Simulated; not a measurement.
# A computed series for InAgTe2: response to strain

Consider InAgTe₂ in the chalcopyrite structure (space group I-42d, No. 122).

```xyz
8
Lattice="-3.2844 3.2844 6.5016 3.2844 -3.2844 6.5016 3.2844 3.2844 -6.5016" Properties=species:S:1:pos:R:3 pbc="T T T"
Ag     0.0000     3.2844     3.2508
Ag     0.0000     0.0000     0.0000
In     3.2844     0.0000     3.2508
In     0.0000     0.0000     6.5016
Te     1.6422     1.6055    -1.6254
Te     1.6422     1.6789     4.8762
Te     1.6789    -1.6422     8.1269
Te     1.6055     4.9266     1.6254
```

Cartesian axes are those of the cell as printed.

Strains are applied to the cell and any free atomic positions relax; under biaxial strain the out-of-plane vector relaxes too.

Computed with PBE/PAW, scalar-relativistic without spin-orbit coupling.

Notes on the quantities. energy relative to the base: free energy F; band gap: uncertain: the Fermi level lies in a band; the base alone; pressure: mean of the normal stresses, compression positive.

```json
[
 {"variant": "base", "energy relative to the base": "0 meV/atom", "band gap": "0.05 eV", "pressure": "0.0 GPa"},
 {"variant": "biaxial strain −2.80 %, plane normal [001], relaxed out of plane", "energy relative to the base": "+6.8 meV/atom", "band gap": "zero", "pressure": "0.7 GPa"},
 {"variant": "biaxial strain +0.84 %, plane normal [001], relaxed out of plane", "energy relative to the base": "+0.6 meV/atom", "band gap": "zero", "pressure": "-0.2 GPa"},
 {"variant": "isotropic strain −2.02 %", "energy relative to the base": "+16 meV/atom", "band gap": "0.18 eV", "pressure": "2.61 GPa"}
]
```

With Te present, leaving out spin-orbit coupling can change the band edges. Whether these cells are dynamically stable was not tested. The final runs are not spin-polarised. Gaps under 0.05 eV, about the width of the smearing, are given as zero. The zero or small gap of InAgTe2 can change with the level of theory.
